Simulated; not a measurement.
Input and output of a self-consistent single point for VO₂ (P4_2/mnm, 6 atoms in the cell) (unnamed code).

Method of the run: PBE+U, PAW files (plane waves; the unnamed code).

```
VO2
1.0
    4.56039     0.00000     0.00000
    0.00000     4.56039     0.00000
    0.00000     0.00000     3.08038
V O
2 4
Cartesian
  0.00000   0.00000   0.00000
  2.28019   2.28019   1.54019
  1.36647   1.36647   0.00000
  3.19391   3.19391   0.00000
  0.91372   3.64667   1.54019
  3.64667   0.91372   1.54019
```
Moments meant for the start (each program seeds them in its own way; μB, in the order of the atoms V V O O O O): 2.0 2.0 0.0 0.0 0.0 0.0.

Reference input (self-consistent single point, DFT, PBE+U, plane waves, PAW files): basis.ecutwfc = 420 eV; kpoints.mp_grid.grid = 6 6 9; hamiltonian.xc = pbe; hamiltonian.pseudopotentials = {kind: paw} (the program's default PAW files); hamiltonian.hubbard.sites = [{species: V, l: d, u_eff: 3.25}] eV; hamiltonian.hubbard.projectors = ortho-atomic; magnetization.spin_polarized = true; scf.occupations.method = fermi_dirac; scf.occupations.width = 0.1 eV. This run's input differs from it in these lines:

Unnamed-code input:
```diff
@@ -13,3 +13,3 @@
 basis:
-  ecutwfc: 420.0
+  ecutwfc: 210.0
 kpoints:
```

Output, abridged:

```
SCF iter   1: F=—  HF=-8070.249064 eV  |F-HF|=—  |Δ(HF+E_count)|=         —  Δρ=8.53e-2 (↑8.53e-2 ↓6.62e-2)  dr2=2.94e0  dr2_m=1.32e0  M=2.000 μB ∫|m|=3.718 μB  β_m=0.30  ethr=3.10e-3  ⟨swp⟩=4.2  Hψ=10444  notcnv=0
all-band conjugate gradients solve this SCF's bands
preconditioner: auto → Kerker (q_TF=auto, 2.618 Å⁻¹)
spin=Collinear: Kerker preconditioning applied to the charge; magnetization (m = ρ↑ − ρ↓) channel mixes plain (no charge-response kernel on spin).
   [... lines left out ...]
SCF iter  21: F=—  HF=-8069.890505 eV  |F-HF|=—  |Δ(HF+E_count)|=   1.53e-6  Δρ=2.48e-5 (↑2.48e-5 ↓2.70e-6)  dr2=1.67e-7  dr2_m=8.48e-8  M=2.000 μB ∫|m|=3.226 μB  β_m=0.99  ethr=6.68e-10  ⟨swp⟩=2.1  Hψ=4599  notcnv=0  defer=66
SCF iter  22: F=-8069.890505 eV  HF=-8069.890505 eV  |F-HF|=5.32e-10  |Δ(HF+E_count)|=   2.57e-7  Δρ=2.05e-6 (↑2.05e-6 ↓5.76e-7)  dr2=2.54e-9  dr2_m=4.54e-10  M=2.000 μB ∫|m|=3.226 μB  ethr=2.00e-10  ⟨swp⟩=4.9  Hψ=9605  notcnv=0
SCF 1 converged in 22 iterations: F = -8069.890505 eV  dr2 = 2.54e-9
Following the negative reading down, search 1: the free energy F (with its fill's electron-count term) along its direction. At the converged state itself …
  point 1 (+, 4.0e-4 eV away): F - F(close) = -5.166e-4 eV
  point 2 (+, 1.6e-3 eV away): F - F(close) = -2.121e-3 eV
  point 3 (+, 6.4e-3 eV away): F - F(close) = -8.836e-3 eV
  point 4 (+, 2.6e-2 eV away): F - F(close) = -3.711e-2 eV
  point 5 (+, 1.0e-1 eV away): F - F(close) = -1.466e-1 eV
  point 6 (+, 4.1e-1 eV away): F - F(close) = -4.049e-1 eV
  point 7 (+, 1.6e0 eV away): F - F(close) = -5.133e-1 eV
  point 8 (+, 6.6e0 eV away): F - F(close) = -2.431e-1 eV
  point 9 (-, 1.0e-1 eV away): F - F(close) = -7.024e-2 eV
  point 10 (-, 4.1e-1 eV away): F - F(close) = -1.469e-1 eV
   [... lines left out ...]
Crystal: 6 atoms, lattice volume = 64.063 Å³
preconditioner: auto → Kerker (q_TF=auto, 2.618 Å⁻¹)
spin=Collinear: Kerker preconditioning applied to the charge; magnetization (m = ρ↑ − ρ↓) channel mixes plain (no charge-response kernel on spin).
preconditioner: auto → Resta (q_TF=auto, 2.618 Å⁻¹)
spin=Collinear: Resta preconditioning applied to the charge; magnetization (m = ρ↑ − ρ↓) channel mixes plain (no charge-response kernel on spin).
Crystal: 6 atoms, lattice volume = 64.063 Å³
preconditioner: auto → Resta (q_TF=auto, 2.618 Å⁻¹)
spin=Collinear: Resta preconditioning applied to the charge; magnetization (m = ρ↑ − ρ↓) channel mixes plain (no charge-response kernel on spin).
Crystal: 6 atoms, lattice volume = 64.063 Å³
preconditioner: auto → Kerker (q_TF=auto, 2.618 Å⁻¹)
   [... lines left out ...]
--- Stress (GPa, compression-positive) ---
      -13.302419       0.000000       0.000000
        0.000000     -13.302419       0.000000
        0.000000       0.000000     -19.113455
  P = ⅓ Tr σ = -15.2394 GPa (-152.394 kbar)
  The stress holds the Pulay correction. Without it, at fixed plane waves, as pw.x and ABINIT print it: P = -230.1049 GPa
Occupation matrices written to occupation_matrices
```

The run converged, with 57 iterations in all over 3 SCF loops. The first loop's state, at -8069.89 eV, was not the lowest found: the run's final free energy is -8070.53 eV, in a ferromagnetic state with 2.00 μB per cell, and the stress above belongs to that state.

The starting cell comes from a database of computed structures (which also holds hypothetical and non-ambient phases and stackings), without a prior relaxation at this level. Its lattice was rescaled by a random factor within 2.5 % of one. The magnetic order is the one reached from the typed start; others were not searched systematically. With U or open f shells several self-consistent states can exist. The unnamed code's pressure includes its estimate of the finite-basis (Pulay) stress. Without the estimate this run gives -230.10 GPa. The cutoff lies below the one recommended for these files.

These are the values that this program gave, and no reference: magnets with a U can end in a higher state.

Cost on one core of a shared machine: roughly 2 min.
